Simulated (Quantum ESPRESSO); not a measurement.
## Worked example: self-consistent single point of CaZn (Fm-3m, 2 atoms in the cell) in Quantum ESPRESSO

Method of the run: PBEsol, PseudoDojo standard norm-conserving (PBESOL) pseudopotentials (plane waves; Quantum ESPRESSO 7.5).

Input:

```fortran
&control
    calculation = 'scf'
    prefix = 'cazn'
    outdir = './work'
    pseudo_dir = './'
    verbosity = 'high'
    tprnfor = .true.
    tstress = .true.
/
&system
    ibrav = 0
    nat = 2
    ntyp = 2
    ecutwfc = 85
    occupations = 'smearing'
    smearing = 'marzari-vanderbilt'
    degauss = 0.019992
/
&electrons
    conv_thr = 1e-10
/
ATOMIC_SPECIES
Ca    40.0780  Ca.upf
Zn    65.3800  Zn.upf
CELL_PARAMETERS bohr
   0.00000000     5.83682543     5.83682543
   5.83682543     0.00000000     5.83682543
   5.83682543     5.83682543     0.00000000
ATOMIC_POSITIONS crystal
Ca    0.00000000    0.00000000    0.00000000
Zn    0.50000000    0.50000000    0.50000000
K_POINTS automatic
9 9 9  0 0 0
```

The program printed (abridged):

```
     Message from routine setup:
     using ibrav=0 with symmetry is DISCOURAGED, use correct ibrav instead
     G-vector sticks info
     --------------------
     sticks:   dense  smooth     PW     G-vecs:    dense   smooth      PW
     Sum        1597    1597    451                42087    42087    6423

     bravais-lattice index     =            0
     lattice parameter (alat)  =       8.2545  a.u.
     unit-cell volume          =     397.7041 (a.u.)^3
     number of atoms/cell      =            2
     number of atomic types    =            2
     number of electrons       =        30.00
     number of Kohn-Sham states=           19
     kinetic-energy cutoff     =      85.0000  Ry
     charge density cutoff     =     340.0000  Ry
     scf convergence threshold =      1.0E-10
     mixing beta               =       0.7000
     number of iterations used =            8  plain     mixing
     Exchange-correlation= PBESOL
                           (   1   4  10   8   0   0   0)

     crystal axes: (cart. coord. in units of alat)
               a(1) = (   0.000000   0.707107   0.707107 )
               a(2) = (   0.707107   0.000000   0.707107 )
               a(3) = (   0.707107   0.707107   0.000000 )

     reciprocal axes: (cart. coord. in units 2 pi/alat)
               b(1) = ( -0.707107  0.707107  0.707107 )
               b(2) = (  0.707107 -0.707107  0.707107 )
               b(3) = (  0.707107  0.707107 -0.707107 )

     ./Ca.upf
     Pseudo is Norm-conserving + core correction, Zval = 10.0
     Using radial grid of 1746 points,  6 beta functions with:

     ./Zn.upf
     Pseudo is Norm-conserving + core correction, Zval = 20.0
     Using radial grid of 1312 points,  6 beta functions with:

     atomic species   valence    mass     pseudopotential
     Ca               10.00    40.07800     Ca( 1.00)
     Zn               20.00    65.38000     Zn( 1.00)

     48 Sym. Ops., with inversion, found

   Cartesian axes

     site n.     atom                  positions (alat units)
         1        Ca     tau(   1) = (   0.0000000   0.0000000   0.0000000  )
         2        Zn     tau(   2) = (   0.7071068   0.7071068   0.7071068  )

   Crystallographic axes

     site n.     atom                  positions (cryst. coord.)
         1        Ca     tau(   1) = (  0.0000000  0.0000000  0.0000000  )
         2        Zn     tau(   2) = (  0.5000000  0.5000000  0.5000000  )

     number of k points=    35  Marzari-Vanderbilt smearing, width (Ry)=  0.0200
                       cart. coord. in units 2pi/alat
        k(    1) = (   0.0000000   0.0000000   0.0000000), wk =   0.0027435
        k(    2) = (   0.0785674   0.0785674  -0.0785674), wk =   0.0219479
        k(    3) = (   0.1571348   0.1571348  -0.1571348), wk =   0.0219479
   [... 32 lines left out ...]

     Dense  grid:    42087 G-vectors     FFT dimensions: (  50,  50,  50)

     Initial potential from superposition of free atoms

     starting charge      29.9952, renormalised to      30.0000

     Self-consistent Calculation

     iteration #  1     ecut=    85.00 Ry     beta= 0.70
     Davidson diagonalization with overlap

---- Real-time Memory Report at c_bands before calling an iterative solver
           115 MiB given to the printing process from OS
            87 MiB allocation reported by mallinfo(arena+hblkhd)
------------------
     ethr =  1.00E-02,  avg # of iterations =  6.8

     Threshold (ethr) on eigenvalues was too large:
     Diagonalizing with lowered threshold

     Davidson diagonalization with overlap

---- Real-time Memory Report at c_bands before calling an iterative solver
           125 MiB given to the printing process from OS
            90 MiB allocation reported by mallinfo(arena+hblkhd)
------------------
     ethr =  9.80E-05,  avg # of iterations =  6.0

     total energy              =    -495.09953402 Ry
     estimated scf accuracy    <       0.03319208 Ry

     iteration #  2     ecut=    85.00 Ry     beta= 0.70
     Davidson diagonalization with overlap

---- Real-time Memory Report at c_bands before calling an iterative solver
           135 MiB given to the printing process from OS
            98 MiB allocation reported by mallinfo(arena+hblkhd)
------------------
     ethr =  1.11E-04,  avg # of iterations =  3.8

     total energy              =    -495.11165167 Ry
     estimated scf accuracy    <       0.02399774 Ry

     iteration #  3     ecut=    85.00 Ry     beta= 0.70
     Davidson diagonalization with overlap

---- Real-time Memory Report at c_bands before calling an iterative solver
           136 MiB given to the printing process from OS
            99 MiB allocation reported by mallinfo(arena+hblkhd)
------------------
     ethr =  8.00E-05,  avg # of iterations =  2.0

     total energy              =    -495.11609006 Ry
     estimated scf accuracy    <       0.00021976 Ry

   [... 6 blocks of this kind left out ...]

     iteration # 10     ecut=    85.00 Ry     beta= 0.70
     Davidson diagonalization with overlap

---- Real-time Memory Report at c_bands before calling an iterative solver
           144 MiB given to the printing process from OS
           108 MiB allocation reported by mallinfo(arena+hblkhd)
------------------
     ethr =  4.84E-12,  avg # of iterations =  3.1

     total energy              =    -495.11627646 Ry
     estimated scf accuracy    <          1.1E-10 Ry

     iteration # 11     ecut=    85.00 Ry     beta= 0.70
     Davidson diagonalization with overlap

---- Real-time Memory Report at c_bands before calling an iterative solver
           145 MiB given to the printing process from OS
           108 MiB allocation reported by mallinfo(arena+hblkhd)
------------------
     c_bands:  1 eigenvalues not converged
     ethr =  3.51E-13,  avg # of iterations =  4.3

     End of self-consistent calculation

          k = 0.0000 0.0000 0.0000 (  5209 PWs)   bands (ev):

  -119.0219 -73.3370 -73.3370 -73.3370 -34.4980 -15.5537 -15.5537 -15.5537
    -0.2824  -0.2824  -0.2361  -0.2361  -0.2361   0.9039   9.3714   9.3714
     9.3714  10.0866  10.0866

     occupation numbers
     1.0000   1.0000   1.0000   1.0000   1.0000   1.0000   1.0000   1.0000
     1.0000   1.0000   1.0000   1.0000   1.0000   1.0000   0.0000   0.0000
     0.0000   0.0000   0.0000

          k = 0.0786 0.0786-0.0786 (  5222 PWs)   bands (ev):

  -119.0219 -73.3370 -73.3370 -73.3370 -34.4976 -15.5597 -15.5546 -15.5546
    -0.2779  -0.2779  -0.2355  -0.2315  -0.2315   1.0557   8.8684   9.2784
     9.2784   9.7929   9.7929

     occupation numbers
     1.0000   1.0000   1.0000   1.0000   1.0000   1.0000   1.0000   1.0000
     1.0000   1.0000   1.0000   1.0000   1.0000   1.0000   0.0000   0.0000
     0.0000   0.0000   0.0000

   [... 33 blocks of this kind left out ...]

     the Fermi energy is     6.8534 ev

!    total energy              =    -495.11627646 Ry
     estimated scf accuracy    <          2.3E-11 Ry
     smearing contrib. (-TS)   =      -0.00044474 Ry
     internal energy E=F+TS    =    -495.11583173 Ry

     The total energy is F=E-TS. E is the sum of the following terms:
     one-electron contribution =    -408.39702331 Ry
     hartree contribution      =     205.82964569 Ry
     xc contribution           =     -58.83200810 Ry
     ewald contribution        =    -233.71644601 Ry

     convergence has been achieved in  11 iterations

     Forces acting on atoms (cartesian axes, Ry/au):

     atom    1 type  1   force =    -0.00000000   -0.00000000   -0.00000000
     atom    2 type  2   force =     0.00000000    0.00000000    0.00000000

     Total force =     0.000000     Total SCF correction =     0.000000

          total   stress  (Ry/bohr**3)                   (kbar)     P=      -16.88
  -0.00011472  -0.00000000  -0.00000000          -16.88       -0.00       -0.00
   0.00000000  -0.00011472  -0.00000000            0.00      -16.88       -0.00
  -0.00000000  -0.00000000  -0.00011472           -0.00       -0.00      -16.88

   JOB DONE.
```

The run converged in 11 iterations.

The starting cell comes from a database of computed structures (which also holds hypothetical and non-ambient phases and stackings), without a prior relaxation at this level.

Cost on one core of a shared machine: roughly 40 s.
